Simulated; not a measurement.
Start of a relaxation of In-slab on GaN-ML (a run towards one local minimum of the spacing) (with Ga/N of the lower layer towards In of the upper; GaN-ML a predicted or substrate-bound sheet, here free; layers strained to one cell):

```yaml
crystal:
  lattice:
    - [3.20705, 0.00000, 0.00000]
    - [-1.60352, 2.77738, 0.00000]
    - [0.00000, 0.00000, 29.24100]
  atoms:
    - { symbol: Ga, position: [0.33333, 0.66667, 0.30779] }
    - { symbol: N, position: [0.66666, 0.33333, 0.30779] }
    - { symbol: In, position: [0.00000, 0.00000, 0.41380] }
    - { symbol: In, position: [0.66666, 0.33333, 0.50660] }
    - { symbol: In, position: [0.33333, 0.66667, 0.59940] }
    - { symbol: In, position: [0.00000, 0.00000, 0.69220] }
```

The numbers are results of PBE (plane waves to 420 eV, PAW), not measurements. Scalar-relativistic, without spin–orbit coupling. Its k-point mesh 15×15×1, Fermi–Dirac width 0.05 eV. A dipole correction is on.

Without a dispersion term the force test is met over a range of spacings. Held fixed: the whole cell; x and y of atoms 5, 6 are held; free forces relaxed under 0.012 eV/Å.

Q: What does it relax into, and how much energy is released?

A: The energy falls by 0.131 eV, and the end has space group P3m1, which the start had and the run cannot lower; the largest move of an atom within the cell is 0.703 Å (In6).

```yaml
crystal:
  lattice:
    - [3.20705, 0.00000, 0.00000]
    - [-1.60352, 2.77738, 0.00000]
    - [0.00000, 0.00000, 29.24100]
  atoms:
    - { symbol: Ga, position: [0.33333, 0.66667, 0.28481] }
    - { symbol: N, position: [0.66667, 0.33333, 0.28404] }
    - { symbol: In, position: [0.00000, 0.00000, 0.41292] }
    - { symbol: In, position: [0.66667, 0.33333, 0.51441] }
    - { symbol: In, position: [0.33333, 0.66667, 0.61515] }
    - { symbol: In, position: [0.00000, 0.00000, 0.71625] }
```
